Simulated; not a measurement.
Step 4 of the relaxation of Cl on the O site in HfSiO4 (I4_1/amd), charge +1: positions (Å) and forces (eV/Å). Level of theory: PBE, PAW (plane waves to 420 eV). 2×2×2 shifted k-points, no spin polarisation. The relaxation began from host sites, with small random moves.

```
96
Lattice="6.6453 6.6453 0.0000 -6.6453 6.6453 0.0000 0.0000 0.0000 12.0284" Properties=species:S:1:pos:R:3:forces:R:3 pbc="T T T"
Hf    -0.0015    -0.0626    -0.1408    0.0037    0.0233   -0.1310
Hf    -3.3174     3.3289     3.0078    0.0279    0.0239    0.0001
Hf     0.0008     3.6298     1.4561   -0.0014   -0.1407   -0.0301
Hf    -3.3017     6.6362     4.5252   -0.0042   -0.0242    0.0684
Hf     3.3175     3.3302     3.0082   -0.0462   -0.0099    0.0079
Hf    -0.0009     6.7104    -0.0370    0.0120   -0.0338    0.0040
Hf     3.2993     6.6356     4.5266    0.0035   -0.0276    0.0553
Hf     0.0015     9.9237     1.4753   -0.0140    0.0200   -0.0769
Si     0.0001    -0.4202     3.2095   -0.0294   -0.2155    0.1311
Si    -3.3156     3.3313    -0.0069   -0.0057   -0.0044   -0.0313
Si    -0.0004     3.3444     4.4972   -0.0074    0.0243    0.0832
Si    -3.3446     6.6484     1.4938    0.0176   -0.0128   -0.0140
Si     3.3180     3.3332    -0.0069   -0.0327    0.0032   -0.0362
Si    -0.0007     6.7367     3.0360   -0.0188   -0.0254    0.0169
Si     3.3421     6.6466     1.4945   -0.0265    0.0170   -0.0507
Si    -0.0004     9.9250     4.5197    0.0057    0.0437    0.0441
Cl    -0.0060     1.2631     2.0454   -0.0026    0.2234   -0.1249
O     -2.0815     3.3703     1.0760    0.0150    0.0349   -0.0212
O     -3.3098     4.5422     4.9276   -0.0050   -0.0175   -0.0037
O     -5.4000     6.4461     4.1786    0.0260   -0.0547    0.0270
O      0.0007     2.0663     5.5261   -0.0117    0.0192    0.0169
O     -1.2240     3.4355     3.4082    0.0193    0.0194   -0.0242
O     -3.3279     5.4268     2.5868   -0.0171   -0.0019   -0.0077
O     -4.5686     6.6260     0.3937   -0.0099   -0.0121    0.0041
O      1.2211     3.4352     3.4065    0.0058    0.0175   -0.0365
O      0.0003     4.5390     5.6204   -0.0040    0.0235   -0.0051
O     -2.1041     6.6657     0.4154   -0.0345    0.0114    0.0169
O     -3.3860     7.8696     2.5887    0.0090    0.0282   -0.0042
O      2.0813     3.3765     1.0739    0.0038    0.0025   -0.0101
O     -0.0011     5.5574     1.8997    0.0000   -0.0421   -0.0313
O     -1.2289     6.6713     4.0964    0.0301   -0.0026   -0.0103
O     -3.3520     8.7359     4.9157    0.0050    0.0085   -0.0299
O      3.3073     4.5401     4.9279    0.0078    0.0172   -0.0153
O      1.2256     6.6708     4.0978   -0.0017   -0.0019   -0.0085
O     -0.0008     7.9193     1.9215    0.0032   -0.0008    0.0066
O     -2.1051     9.9591     1.0850    0.0053   -0.0118    0.0269
O      3.3224     5.4267     2.5884    0.0304   -0.0007    0.0043
O      2.1026     6.6651     0.4148    0.0325    0.0090    0.0241
O      0.0011     8.7064     5.6034   -0.0010    0.0214   -0.0092
O     -1.2265     9.9473     3.4312    0.0097    0.0633   -0.0062
O      4.5669     6.6234     0.3953    0.0007   -0.0115    0.0052
O      3.3814     7.8702     2.5869    0.0010    0.0002    0.0255
O      1.2237     9.9506     3.4282   -0.0060    0.0513    0.0118
O      0.0014    11.1465     5.6195   -0.0042    0.0157   -0.0414
O      5.3978     6.4383     4.1793   -0.0127   -0.0325    0.0140
O      3.3491     8.7376     4.9144    0.0016   -0.0123   -0.0180
O      2.1058     9.9578     1.0846    0.0042   -0.0055    0.0031
O     -0.0011    11.9679     1.8963    0.0077   -0.0332    0.0041
Hf    -0.0019    -0.0185     6.0694    0.0216    0.0250    0.0337
Hf    -3.3157     3.3242     9.0133   -0.0152   -0.0287   -0.0093
Hf    -0.0007     3.3297     7.5144    0.0183   -0.0143   -0.0555
Hf    -3.3121     6.6496    10.5186    0.0057    0.0231   -0.0484
Hf     3.3156     3.3234     9.0141    0.0082   -0.0112   -0.0165
Hf    -0.0010     6.6298     6.0373   -0.0119   -0.0267    0.0135
Hf     3.3110     6.6501    10.5181   -0.0082   -0.0018   -0.0353
Hf     0.0004     9.9442     7.5014   -0.0131    0.0335    0.0205
Si    -0.0009     0.0008     8.9870   -0.0092    0.0085    0.0245
Si    -3.3127     3.3132     6.0105   -0.0024    0.0227    0.0188
Si    -0.0004     3.3204    10.5142    0.0065   -0.0079   -0.0058
Si    -3.3167     6.6482     7.5255   -0.0238    0.0125    0.0019
Si     3.3120     3.3117     6.0110   -0.0081    0.0089    0.0321
Si    -0.0003     6.6456     9.0192    0.0050    0.0246    0.0211
Si     3.3147     6.6473     7.5258    0.0137    0.0080    0.0388
Si    -0.0005     9.9590    10.4834    0.0001    0.0242   -0.0360
O     -0.0027     1.2298     7.9174    0.0057    0.0025   -0.0340
O     -2.0907     3.3122     7.1008    0.0055   -0.0076   -0.0054
O     -3.3288     4.5527    10.9303    0.0058    0.0008    0.0238
O     -5.4243     6.6365    10.0749   -0.0015    0.0076    0.0399
O     -0.0017     2.1109    11.6080    0.0059    0.0346    0.0058
O     -1.2221     3.3304     9.4270   -0.0101    0.0006    0.0297
O     -3.3102     5.4222     8.6085    0.0037   -0.0123    0.0074
O     -4.5444     6.6582     6.4481    0.0164   -0.0046    0.0170
O      1.2218     3.3293     9.4276    0.0001   -0.0001    0.0277
O      0.0006     4.6003    11.5705   -0.0082   -0.0593    0.0255
O     -2.0974     6.6430     6.4300    0.0279   -0.0032   -0.0171
O     -3.3176     7.8685     8.6165    0.0127   -0.0053    0.0105
O      2.0903     3.3119     7.1015   -0.0160   -0.0069    0.0005
O     -0.0005     5.4177     7.9427   -0.0006   -0.0029   -0.0031
O     -1.2208     6.6673    10.1111   -0.0115   -0.0093    0.0063
O     -3.3363     8.7482    10.9408   -0.0097   -0.0242    0.0173
O      3.3302     4.5533    10.9297   -0.0041    0.0080    0.0205
O      1.2214     6.6682    10.1099   -0.0167   -0.0105    0.0039
O     -0.0018     7.8608     7.9276    0.0052   -0.0185   -0.0187
O     -2.1062     9.9531     7.0952    0.0127   -0.0003   -0.0193
O      3.3089     5.4217     8.6095   -0.0027   -0.0031   -0.0126
O      2.0951     6.6423     6.4307   -0.0119    0.0011   -0.0217
O      0.0001     8.7523    11.5903    0.0010    0.0033    0.0341
O     -1.2286     9.9581     9.4144    0.0103    0.0022   -0.0051
O      4.5424     6.6571     6.4494   -0.0236    0.0026   -0.0136
O      3.3169     7.8677     8.6170   -0.0133    0.0106   -0.0076
O      1.2275     9.9579     9.4137   -0.0012    0.0065    0.0046
O     -0.0015    11.1763    11.5734    0.0096    0.0247    0.0345
O      5.4230     6.6368    10.0765    0.0142    0.0069    0.0231
O      3.3368     8.7463    10.9406    0.0118    0.0139    0.0212
O      2.1060     9.9542     7.0955   -0.0013   -0.0061   -0.0177
O     -0.0019    12.0610     7.9188    0.0042   -0.0353   -0.0014
```

The cell's energy here lies 0.009 eV above the relaxed end, reached after 7 steps.
